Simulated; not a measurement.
Start from Mg2Sn (space group Fm-3m, No. 225; relaxed with 0.1 eV smearing).

```xyz
3
Lattice="0.0000 3.4088 3.4088 3.4088 0.0000 3.4088 3.4088 3.4088 0.0000" Properties=species:S:1:pos:R:3 pbc="T T T"
Sn     0.0000     0.0000     0.0000
Mg     1.7044     1.7044     1.7044
Mg     5.1132     5.1132     5.1132
```

Cartesian axes are those of the cell as printed.

Level of theory: PBE, no spin-orbit coupling.

Strains are applied to the cell and any free atomic positions relax; under biaxial strain the out-of-plane vector relaxes too.

One change was made to it. Results:

```csv
quantity,base,after
energy relative to the base (free energy F),0 meV/atom,+3.6 meV/atom
shortest interatomic distance,2.952 Å,2.919 Å
```

Q: Which of these changes matches the shifts?
A) strain tensor (xx, yy, zz, yz, xz, xy) = (−0.43, +1.47, +0.23, −0.87, −0.17, −1.72) %
B) biaxial strain −0.53 %, plane normal [111], relaxed out of plane
C) biaxial strain −1.11 %, plane normal [001], relaxed out of plane
D) strain tensor (xx, yy, zz, yz, xz, xy) = (−0.96, +0.61, −0.24, −0.97, −0.21, +1.47) %
E) biaxial strain +2.64 %, plane normal [111], relaxed out of plane

A: D, strain tensor (xx, yy, zz, yz, xz, xy) = (−0.96, +0.61, −0.24, −0.97, −0.21, +1.47) %. For comparison, the shortest interatomic distance in the other runs: strain tensor (xx, yy, zz, yz, xz, xy) = (−0.43, +1.47, +0.23, −0.87, −0.17, −1.72) % gives 2.929 Å; biaxial strain +2.64 %, plane normal [111], relaxed out of plane gives 2.940 Å; biaxial strain −0.53 %, plane normal [111], relaxed out of plane gives 2.941 Å; biaxial strain −1.11 %, plane normal [001], relaxed out of plane gives 2.938 Å.

Whether these cells are dynamically stable was not tested.
